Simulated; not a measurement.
We consider GeTe (Fm-3m, No. 225, 2 atoms in the cell; start COD 1539475), described by r²SCAN+rVV10 (plane waves, PAW).

Settings: plane-wave cutoff 560 eV, 10×10×10 k mesh, Fermi–Dirac smearing 0.01 eV, scalar-relativistic PAW data made under PBE.

Cell (relaxed at this level):

```xyz
2
Lattice="0.0000 2.9709 2.9709 2.9709 0.0000 2.9709 2.9709 2.9709 0.0000" Properties=species:S:1:pos:R:3 pbc="T T T"
Ge     0.0000     0.0000     0.0000
Te     2.9709     2.9709     2.9709
```

**Question.** Predict the band gap and Γ–Γ gap.

**Answer.** 
band gap: 0.12 eV (on the SCF k mesh)
Γ–Γ gap: 5.78 eV

Note: the relaxation could not lower the start's symmetry, so the cell can be a saddle point above a distorted one.

Spin–orbit coupling is not included; it can close the smallest gap of 0.12 eV.

Computed values are for the static lattice.

The result took roughly 80 core-seconds.
